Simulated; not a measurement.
A run: NbH2 in a hypothetical trigonal cell (P-3m1 before the strain, six H around each Nb; not the known fluorite-type phase) with a change (tensor shear ε_xy = +2.31 %, cell held fixed, no spin polarisation); PBE-D3(BJ), no spin-orbit coupling.

Input:

Input:
```yaml
crystal:
  lattice:
    - [3.0056175581, 0.0694297656, 0]
    - [-1.4426808383, 2.5682262765, 0]
    - [0, 0, 3.2988730319]
  atoms:
    - { symbol: Nb, position: [0, 0, 0] }
    - { symbol: H, position: [0.3333333333, 0.6666666667, 0.2615166989] }
    - { symbol: H, position: [0.6666666667, 0.3333333333, 0.7384833011] }
basis: { ecutwfc: 420, ecutrho_ratio: 4, xc_grid: 2, fft_grid_basis: typed }
kpoints: { mp_grid: { grid: [22, 22, 18] } }
hamiltonian:
  xc: pbe
  dispersion: d3bj
  pseudopotentials: { kind: paw }
scf: { occupations: { method: fermi_dirac, width: 0.1 }, convergence: { dr2_threshold: 0.0000000003 } }
relax: { f_tol: 0.005, max_steps: 50 }
output: { forces: true, stress: true }
checkpoint: { write: state.ck, write_every: 1000 }
```

Output (explanatory and most iteration lines left out):

```
Relaxation: its limit of steps is 50 (relax.max_steps)
Pseudopotential: Nb, paw, valence charge 13
Pseudopotential: H, paw, valence charge 1
Crystal: 3 atoms, lattice volume = 25.795 Å³
Basis set: ecut = 420 eV, 505 PW (Γ), exchange–correlation on 48×40×48 points (8 copies of the dense FFT grid, shifted against one another)
Bands: 12, of which v1, the nominal top of the filled ones, is band 8 counted from 1 (7 counted from 0)
Symmetry: 2 space group operations
Space group: P-1 (ITA 2), of the structure as read, at distance tolerance 3.0e-5 Å
k-points: 4360 of 8712
Functional: x = pbe(κ = 0.804, μ = 0.2195149727645171), c = pbe(β = 0.06672455060314922)
SCF iter   1: F=—  HF=-4584.587281 eV  |F-HF|=—  |Δ(HF+E_count)|=         —  Δρ=8.35e-3  dr2=9.51e-3  ethr=1.77e-3  ⟨swp⟩=5.0  Hψ=287410  notcnv=0
SCF iter   2: F=—  HF=-4584.586828 eV  |F-HF|=—  |Δ(HF+E_count)|=   4.53e-4  Δρ=4.71e-3  dr2=2.82e-3  ethr=6.34e-5  ⟨swp⟩=1.2  Hψ=89969  notcnv=0
SCF 1 converged in 7 iterations: F = -4584.587008 eV  dr2 = 2.24e-10
relax step   1: F+E_penalty+E_count = -4584.58700830 eV  Δ(F+E_penalty+E_count) = +0.000e0 eV  max|allowed force component| = 2.359e-1 eV/Å  Δτ_max = 0.0000 Å  (7 SCF iters, accepted)
Crystal: 3 atoms, lattice volume = 25.795 Å³
SCF iter   1: F=—  HF=-4584.595403 eV  |F-HF|=—  |Δ(HF+E_count)|=         —  Δρ=8.95e-3  dr2=1.71e-2  ethr=1.12e-4  ⟨swp⟩=1.0  Hψ=234186  notcnv=0
SCF iter   2: F=—  HF=-4584.590181 eV  |F-HF|=—  |Δ(HF+E_count)|=   5.22e-3  Δρ=3.42e-3  dr2=1.61e-3  ethr=1.12e-4  ⟨swp⟩=1.7  Hψ=61973  notcnv=0
SCF 2 converged in 7 iterations: F = -4584.589930 eV  dr2 = 4.19e-11
relax step   2: F+E_penalty+E_count = -4584.58993033 eV  Δ(F+E_penalty+E_count) = -2.922e-3 eV  max|allowed force component| = 1.869e-1 eV/Å  Δτ_max = 0.0603 Å  (7 SCF iters, accepted)
Crystal: 3 atoms, lattice volume = 25.795 Å³
SCF iter   1: F=—  HF=-4584.596001 eV  |F-HF|=—  |Δ(HF+E_count)|=         —  Δρ=3.97e-3  dr2=3.36e-3  ethr=2.25e-4  ⟨swp⟩=2.1  Hψ=155917  notcnv=0
SCF iter   2: F=—  HF=-4584.594978 eV  |F-HF|=—  |Δ(HF+E_count)|=   1.02e-3  Δρ=1.53e-3  dr2=3.22e-4  ethr=2.24e-5  ⟨swp⟩=1.0  Hψ=87202  notcnv=0
SCF 3 converged in 7 iterations: F = -4584.594926 eV  dr2 = 1.30e-11
relax step   3: F+E_penalty+E_count = -4584.59492636 eV  Δ(F+E_penalty+E_count) = -4.996e-3 eV  max|allowed force component| = 4.509e-3 eV/Å  Δτ_max = 0.0268 Å  (7 SCF iters, accepted)
SCF converged after 7 iterations
Free energy (F): -4584.594926 eV
Internal energy: -4584.553442 eV  (E = F + TS)
E sigma→0 (E₀):  -4584.574184 eV
Entropy (-TS):   -0.041484 eV (-13.828 meV/atom)
Fermi energy:    13.271594 eV
  E_disp       = -0.844131  (pairwise vdW)
--- Forces (eV/Å), atoms counted from 1 ---
  atom   1  Nb     0.00000000     0.00000000     0.00000000
  atom   2  H      0.00064642    -0.00421944     0.00450930
  atom   3  H     -0.00064642     0.00421944    -0.00450930
--- Stress (GPa, compression-positive) ---
        0.014321      -0.528723      -0.337450
       -0.528723      -0.184545      -0.046848
       -0.337450      -0.046849       0.230226
  P = ⅓ Tr σ = 0.0200 GPa (0.200 kbar)
--- Relaxed structure (3 steps of the walk, 3 accepted, 0 SCFs on fresh bases) ---
  atoms:
    - { symbol: Nb, position: [0.0, 0.0, 0.0] }
    - { symbol: H, position: [0.3445266939720269, 0.666771678486647, 0.26164015481326713] }
    - { symbol: H, position: [0.6554733060279729, 0.33322832151335285, 0.7383598451867329] }
```

Each relaxation kept the symmetry of its starting cell; stability was not tested.
